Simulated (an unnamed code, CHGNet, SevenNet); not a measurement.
**α-phase Li3N: properties by level of theory**

Reference values: lattice parameter c 3.866 Å (measured, temperature not stated, not corrected to a static lattice; as tabulated in "Time-of-flight neutron diffraction study of Li3N at high temperature  Sample …).

```tsv
level (code)	equilibrium lattice constant a (Å)	lattice parameter c (Å)
CHGNet-r²SCAN (CHGNet)	3.626	3.850
SevenNet-0 (SevenNet)	3.649	3.890
SevenNet-l3i5 (SevenNet)	3.652	3.889
LDA (unnamed code)	3.543	3.786
HSE06 (unnamed code)	…	…
```

Some entries are withheld; supply them.


- HSE06 (unnamed code), equilibrium lattice constant a (Å): 3.595
- HSE06 (unnamed code), lattice parameter c (Å): 3.840

Machine-learned potentials (CHGNet-r²SCAN, SevenNet-0, SevenNet-l3i5) are trained on DFT data, which may include these solids.

The unnamed code's density-functional and Hartree–Fock values are scalar-relativistic unless marked +SOC, with PAW data made under PBE.

The computed numbers hold no vibrational or temperature effects.
